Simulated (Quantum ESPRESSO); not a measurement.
Sensitivity of a calculation on CdS (P6_3mc, 12 atoms in the cell) to its settings

```xyz
12
Lattice="4.1935 0.0000 0.0000 -2.0967 3.6316 0.0000 0.0000 0.0000 20.5771" Properties=species:S:1:pos:R:3 pbc="T T T"
Cd     0.0000     0.0000     0.0000
Cd     0.0000     0.0000    10.2886
Cd     2.0967     1.2105    17.1459
Cd     0.0000     2.4211     6.8573
Cd     2.0967     1.2105     3.4261
Cd     0.0000     2.4211    13.7147
S      0.0000     0.0000    17.9968
S      0.0000     0.0000     7.7082
S      2.0967     1.2105    14.5655
S      0.0000     2.4211     4.2770
S      2.0967     1.2105     0.8540
S      0.0000     2.4211    11.1425
```

Base run A: PBE, GBRV 1.5 ultrasoft (PBE) pseudopotentials in Quantum ESPRESSO, self-consistent single point.

Its settings: ecutwfc = 40 Ry; ecutrho = 200 Ry; occupations = smearing; smearing = cold; degauss = 0.0147 Ry; potentials = {Cd: cd_pbe_v1.uspp.F.UPF, S: s_pbe_v1.4.uspp.F.UPF}; K_POINTS = automatic 4 4 1 0 0 0; conv_thr = 1e-10 Ry; mixing_beta = 0.4.

The starting cell was generated: these elements placed on a structure prototype, without a prior relaxation; it need not be a known phase or ordering of this composition. Its lattice was rescaled by a random factor within 2.5 % of one.

ΔF is the free energy per atom less that of run A. A dash stands where there is no value to compare (another energy zero or no entropy term, no result, no spin, no clean gap, or a mesh too coarse for one). Absolute energies have different zeros for different potentials, functionals, Hubbard and dispersion terms and are not compared across them.

Runs:
- B: nbnd: default → 55
- C: lattice scaled by 0.97; ecutwfc: 40 Ry → 24 Ry; ecutrho: 200 Ry → 120 Ry
- D: nosym: default → true
- E: ecutwfc: 40 Ry → 16 Ry; ecutrho: 200 Ry → 80 Ry
- F: K_POINTS: automatic 4 4 1 0 0 0 → automatic 3 3 1 1 1 1
- G: mixing_beta: 0.4 → 0.5; mixing_mode: default → local-TF
- H: input_dft: default → vdw-df2 [vdW-DF2]
- I: ecutwfc: 40 Ry → 75 Ry; ecutrho: 200 Ry → 600 Ry; pseudopotentials: {Cd: cd_pbe_v1.uspp.F.UPF, S: s_pbe_v1.4.uspp.F.UPF} → {Cd: Cd.pbe-spn-kjpaw_psl.1.0.0.UPF, S: S.pbe-n-kjpaw_psl.1.0.0.UPF}

| run | ΔF (meV/atom) | pressure (GPa) | largest force (eV/Å) | gap on the mesh (eV) | k-points | valence electrons |
|---|---|---|---|---|---|---|
| A | 0.00 | -0.05 | 0.059 | 1.018 | 4 | 108 |
| B | 0.00 | -0.05 | 0.059 | 1.018 | 4 | 108 |
| C | 158.9 | -1.19 | 0.084 | 1.223 | 4 | 108 |
| D | 0.00 | -0.05 | 0.059 | 1.018 | 10 | 108 |
| E | 6824.5 | -192.89 | 0.089 | 1.027 | 4 | 108 |
| F | -19.6 | -0.22 | 0.034 | 2.615 | 4 | 108 |
| G | 0.00 | -0.05 | 0.059 | 1.018 | 4 | 108 |
| H | – | 3.90 | 0.062 | 0.855 | 4 | 108 |
| I | – | -0.17 | 0.057 | 1.048 | 4 | 156 |

The wider gap of run F is an effect of sampling: its shifted mesh leaves out Γ, where CdS has its band edges. The negative pressures of runs C and E come from the low cutoff (Pulay stress), not from the crystal; compression by itself raises the pressure.

Run I against A: The pressure goes from -0.05 to -0.17 GPa, the largest force moves little (0.059 to 0.057 eV/Å) and the gap on the mesh goes from 1.018 to 1.048 eV.

Run H against A: The pressure goes from -0.05 to 3.90 GPa, the largest force hardly changes (0.059 to 0.062 eV/Å) and the gap on the mesh goes from 1.018 to 0.855 eV.
